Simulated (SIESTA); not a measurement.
**Convergence study of the SCF threshold for PbTiO3 (P4mm, 5 atoms in the cell)**

```xyz
5
Lattice="3.8883 0.0000 0.0000 0.0000 3.8883 0.0000 0.0000 0.0000 4.1376" Properties=species:S:1:pos:R:3 pbc="T T T"
Ti     1.9442     1.9442     2.2760
Pb     0.0000     0.0000     0.0000
O      1.9442     1.9442     0.4634
O      0.0000     1.9442     2.5322
O      1.9442     0.0000     2.5322
```

Method of the run: GGA PBE, numerical atomic orbitals DZP, PseudoDojo PBE standard norm-conserving potentials (rewritten from UPF to PSML) in SIESTA.

Base settings: XC.functional = GGA; XC.authors = PBE; potentials = PseudoDojo PBE standard; PAO.BasisSize = DZP; PAO.EnergyShift = 0.01 Ry; MeshCutoff = 350 Ry; kgrid.MonkhorstPack = 3 3 3; OccupationFunction = FD; ElectronicTemperature = 0.02 eV; MaxSCFIterations = 150.

In this ladder: SCF.DM.Tolerance = default; SCF.DM.Converge = false; SCF.H.Converge = false; SCF.FreeE.Converge = true.

The mesh stays at the base's, so the ladder's end is converged at best in this setting alone.

Only quantities that move along the ladder and can be compared are tabulated; the gap is left out on so coarse a mesh.

Core times come from one kind of shared machine, to one figure; runs under 30 s give none.

The starting cell has typed, rounded lattice constants, without a prior relaxation at this level. Its lattice was rescaled by up to half a per cent. One atom was moved a little off its site on purpose. Values carry the incompleteness of an atom-centred basis. In the base run, with a pressure of about 5 GPa the cell is away from its equilibrium volume at this level. In the base run, forces exceed 1 eV/Å.

| SCF.FreeE.Tolerance | free energy less the last step's (meV/atom) | pressure (GPa) | largest difference of a force vector from the last step's (eV/Å) | core time / last (rough) |
|---|---|---|---|---|
| 1.0E-01 eV | 1.66 | 5.16 | 0.057 | 0.2 |
| 1.0E-02 eV | 0.89 | 4.50 | 0.071 | 0.3 |
| 1.0E-03 eV | 0.04 | 4.76 | 0.006 | 0.3 |
| 1.0E-04 eV | 0.00 | 4.69 | 0.000 | 0.2 |
| 1.0E-05 eV | 0.00 | 4.69 | 0.000 | 0.3 |
| 1.0E-06 eV | 0.00 | 4.69 | 0.000 | 0.4 |
| 1.0E-07 eV | 0.00 | 4.69 | 0.000 | 0.3 |
| 1.0E-08 eV | 0.00 | 4.69 | 0.000 | 0.4 |
| 1.0E-10 eV | 0.00 | 4.69 | 0.000 | 0.5 |
| 1.0E-12 eV | 0.00 | 4.69 | 0.000 | 1 |

Coarsest SCF.FreeE.Tolerance that holds the free energy within 1 meV/atom of the last step, with all finer ones: 1.0E-02 eV, at about 0.3 of the last step's time; the step before is off by 1.7 meV/atom.

Coarsest SCF.FreeE.Tolerance that holds the pressure within 0.05 GPa of the last step, with all finer ones: 1.0E-04 eV, at about 0.2 of the last step's time; the step before is off by 0.07 GPa.

Coarsest SCF.FreeE.Tolerance that holds the forces within 0.02 eV/Å of the last step, with all finer ones: 1.0E-03 eV, at about 0.3 of the last step's time; the step before is off by 0.071 eV/Å.
